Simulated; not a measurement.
GaP (R3m), PBE with spin-orbit coupling, rigid bands run with an electronic-structure code: Condition of this run: uniaxial stress along [111] of -9.8 GPa (compression positive) (the target of the relaxation). band gap 1.02 eV, N_c = 2.46e18 cm⁻³ and N_v = 1.08e19 cm⁻³ at 300 K, conductivity masses of 0.153 mₑ (electrons) and 0.435 mₑ (holes). Take k_BT = 0.02585 eV.

Find the intrinsic carrier density and the intrinsic Fermi level.

n_i = √(N_c N_v) exp(−E_g/2k_BT) = 5.15e18 × exp(−19.73) = 1.4e10 cm⁻³. The level lies (k_BT/2) ln(N_v/N_c) = 19 meV from mid-gap (positive towards the conduction band). Each 0.1 eV added to the gap lowers n_i by a factor of 6.9.

A film of it is 3 nm thick. Estimate the confinement energies in an infinite well.

ħ²π²/(2m t²) = 0.376 eV·nm²/(m/mₑ × t²) gives 273 meV for electrons and 96.0 meV for holes, so the gap would widen to about 1.39 eV. Finite barriers and nonparabolic bands lower this, and with several valleys or bands the heaviest mass along the normal sets the lowest level, not this average.

What thermal injection velocity √(2k_BT/πm) limits a ballistic channel?

1.38e7 cm/s for electrons and 8.16e6 cm/s for holes, a ratio of √(m_h/m_e) = 1.69, for dilute carriers.

Rigid, parabolic bands with the computed gap; masses take one relaxation time for all states. Geometry: cell and atoms relaxed with PBEsol.
